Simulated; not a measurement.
Take Ba in the bcc (W type) structure (space group Im-3m, No. 229; a = 5.0243 Å; relaxed with 0.1 eV smearing) as the base. Axes: x, y, z lie along the cube axes.

All numbers come from PBE (plane waves to 420 eV, PAW, no spin-orbit coupling), earlier PAW set.

Strains are applied to the cell and any free atomic positions relax; under biaxial strain the out-of-plane vector relaxes too.

One change was made to it. Results:

```json
[
 {"quantity": "energy relative to the base (free energy F)", "base": "0 meV/atom", "after": "+0.6 meV/atom"},
 {"quantity": "pressure (mean of the normal stresses, compression positive)", "base": "0.0 GPa", "after": "0.1 GPa"}
]
```

Which change produced these results?
A. biaxial strain −1.31 %, plane normal [001], relaxed out of plane
B. biaxial strain −4.36 %, plane normal [111], relaxed out of plane
C. biaxial strain −4.84 %, plane normal [111], relaxed out of plane
D. isotropic strain +3.11 %
E. tensor shear ε_xy = +1.76 %

A, biaxial strain −1.31 %, plane normal [001], relaxed out of plane. For comparison, the energy relative to the base in the other runs: isotropic strain +3.11 % gives +14 meV/atom; tensor shear ε_xy = +1.76 % gives +2.5 meV/atom; biaxial strain −4.84 %, plane normal [111], relaxed out of plane gives +23 meV/atom; biaxial strain −4.36 %, plane normal [111], relaxed out of plane gives +19 meV/atom.

Whether these cells are dynamically stable was not tested.

The program is a code for electronic structure.
